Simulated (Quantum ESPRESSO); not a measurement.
# Short convergence ladders for K₂Se (Fm-3m, 3 atoms in the cell)

```yaml
crystal:
  lattice:
    - [0.00000, 3.85514, 3.85514]
    - [3.85514, 0.00000, 3.85514]
    - [3.85514, 3.85514, 0.00000]
  atoms:
    - { symbol: K, position: [0.25000, 0.25000, 0.25000] }
    - { symbol: K, position: [0.75000, 0.75000, 0.75000] }
    - { symbol: Se, position: [0.00000, 0.00000, 0.00000] }
```

Base method: LDA (PZ), GBRV 1.5 ultrasoft (LDA) pseudopotentials (plane waves; Quantum ESPRESSO).

Base settings: ecutwfc = 40 Ry; ecutrho = 200 Ry; occupations = smearing; smearing = fermi-dirac; degauss = 0.000734986 Ry; potentials = {K: k_lda_v1.4.uspp.F.UPF, Se: se_lda_v1.uspp.F.UPF}; K_POINTS = automatic 3 3 3 0 0 0; conv_thr = 1e-09 Ry; mixing_beta = 0.5.

Core times come from one kind of shared machine, to one figure; runs under 30 s give none.

**Zone-centre phonons against the cutoff**

In this ladder: occupations = fixed; smearing = default; degauss = default; nbnd = 20; ph.x.tr2_ph = 1e-14; ph.x.fildyn = dyn.G; ph.x.epsil = true; dynmat.x.fildyn = dyn.G; dynmat.x.asr = simple. Moved along: ecutrho.

The mesh stays at the base's, so the ladder's end is converged at best in this setting alone.

Frequencies are those of the unrelaxed cell, without the LO-TO term of polar crystals.

Only quantities that move along the ladder and can be compared are tabulated.

```tsv
ecutwfc	highest zone-centre frequency (cm⁻¹)	largest Born charge (mean of the diagonal) (e)
20 Ry	112.8	1.934
24 Ry	111.8	1.951
28 Ry	112.3	1.950
40 Ry	112.6	1.938
60 Ry	113.5	1.946
```

Coarsest ecutwfc that holds the highest zone-centre frequency within 1 cm⁻¹: not settled: the last two steps still differ by 0.9 cm⁻¹, over half the tolerance, so the ladder does not show it.

Coarsest ecutwfc that holds the largest Born charge (mean of the diagonal) within 0.01 e: not settled: the last two steps still differ by 0.008 e, over half the tolerance, so the ladder does not show it.

**Zone-centre phonons against the SCF threshold**

In this ladder: occupations = fixed; smearing = default; degauss = default; nbnd = 20; ph.x.tr2_ph = 1e-14; ph.x.fildyn = dyn.G; ph.x.epsil = true; dynmat.x.fildyn = dyn.G; dynmat.x.asr = simple.

The mesh stays at the base's, so the ladder's end is converged at best in this setting alone.

Only quantities that move along the ladder and can be compared are tabulated.

```tsv
conv_thr	largest Born charge (mean of the diagonal) (e)	mean ε∞	core time / last (rough)
7.3e-05 Ry	1.966	3.873	1
7.3e-07 Ry	1.938	3.820	1
7.3e-09 Ry	1.938	3.820	1
7.3e-13 Ry	1.938	3.820	1
```

Coarsest conv_thr that holds the mean ε∞ within 0.01 of the last step, with all finer ones: 7.3e-07 Ry; the step before is off by 0.053.

Coarsest conv_thr that holds the largest Born charge (mean of the diagonal) within 0.005 e of the last step, with all finer ones: 7.3e-07 Ry; the step before is off by 0.028 e.

On the base run: the starting cell comes from a database of computed structures (which also holds hypothetical and non-ambient phases and stackings), without a prior relaxation at this level. Its lattice was rescaled by up to half a per cent.
